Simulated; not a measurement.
## HgSe under a change: biaxial strain −1.50 %, plane normal [001], relaxed out of plane

The parent structure is HgSe in the zinc blende structure (space group F-43m, No. 216; a = 6.063 Å). Axes: x, y, z lie along the cube axes.

Perturbation: compressive biaxial strain of 1.50 % in the plane normal to [001], as in epitaxy on a mismatched substrate; the out-of-plane cell vector and the atoms relax.

Method: DFT with LDA, PAW potentials and a 420 eV plane-wave cutoff, no spin-orbit coupling. Settings: 9×9×9 k-points, 0.05 eV Fermi–Dirac smearing.

| quantity | base | changed | shift |
|---|---|---|---|
| volume per atom | 27.86 Å³ | 27.65 Å³ | -0.21 Å³ |
| space group | F-43m (No. 216) | I-4m2 (No. 119) | – |
| shortest interatomic distance | 262.5 pm | 262.0 pm | -0.56 pm |
| energy relative to the base (free energy F) | 0 meV/atom | +1.6 meV/atom | +1.6 meV/atom |
| pressure (mean of the normal stresses, compression positive) | 0.0 GPa | 0.4 GPa | +0.4 GPa |
| band gap | zero | zero | – |
| out-of-plane strain (rough) | – | +2.31 % | – |
| mean in-plane stress (compression positive) (rough) | – | +0.6 GPa | – |

Final structure (turned so that z lies along the plane normal):

```
CELL_PARAMETERS angstrom
      4.22285     0.00000     0.00000
      0.00000     4.22285     0.00000
      2.11143    -2.11143     3.10145
ATOMIC_POSITIONS crystal
  Hg 0.00000 0.00000 0.00000
  Se 0.75000 0.75000 0.50000
```

Cost of the whole job for the changed cell (relaxation, final SCF and bands): about 60 core-seconds (a rough figure).

A case with no gap was solved on a k-mesh chosen for an insulator, which is coarse for it. Without a gap, meshes like the base's 9×9×9 leave anisotropic stresses uncertain by several tenths of a GPa, and small strain energies with them. Spin-orbit coupling, missing from the scalar runs, can matter with Hg. Stability against distortions was not tested. All final runs are without spin polarisation. The zero gap agrees with the usual picture of zinc blende HgSe as a semimetal with inverted bands, though LDA tends to exaggerate the inversion.
